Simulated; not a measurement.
# A computed series for Fe2B: alloy series

The parent structure is Fe$_{2}$B (space group I4/mcm, No. 140; a = 4.9833 Å, c = 4.1556 Å; ferromagnetic).

The other end (x = 1) is Fe$_{2}$C (space group I4/mcm, No. 140; ferromagnetic; a hypothetical phase, not in the database extracts checked): 8.39 Å³/atom, gap zero; this end may not be an ambient phase.

C replaces a fraction x of B; each row is one arrangement (x, atoms in the cell, starting space group or random), fully relaxed.

Level of theory: PBEsol (plane waves to 420 eV, PAW, scalar-relativistic without spin-orbit coupling).

```
C fraction x            volume per atom (Å³/atom)
----------------------  -------------------------
0                                           8.600
0.5 (P4/nbm, 12 atoms)                          ?
0.75 (P422, 12 atoms)                       8.425
0.75 (C222, 12 atoms)                       8.426
1                                           8.387
```

Problem. Fit V(x) = (1 − x) V(0) + x V(1) − b x(1 − x) with the ends held (b = 0 is Vegard's rule) to the rows shown and predict the withheld row.

Solution. Least squares on the printed values gives b = 0.08 Å³/atom, against 8.494 Å³/atom from the straight line alone (largest residual 0.001 Å³/atom); this predicts 8.474 Å³/atom, and the run gives 8.453 Å³/atom, 0.021 lower.

The magnetic state is the one reached from the starting moments; the real material's order can differ, and small cells can't hold many antiferromagnetic ones. These are small ordered cells, not random alloys; other orderings at the same x differ. Whether these cells are dynamically stable was not tested.

The program is a first-principles code.
